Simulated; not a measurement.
The (311) surface of bcc V in its 1x1 cell, outermost plane spacing 0.45 Å in the ideal cut

Level of theory: PBE (plane waves to 420 eV, PAW).

Slab: 24 atoms, 10.4 Å thick at the start (thin: gaps and levels are the slab's own); k 9x6x1, smearing 0.1 eV, dipole-corrected; all atoms relaxed; held to the part of the start's symmetry that mesh and held atoms allow; no spin, no spin-orbit, no U.

| Property | Value |
|---|---|
| surface energy (mean of both faces) | 2.68 J/m² |
| surface energy before relaxation | 2.90 J/m² |
| work function of the top face | 3.82 eV |
| energy released by relaxation | 0.80 eV |
| cost | roughly 40 core-minutes |
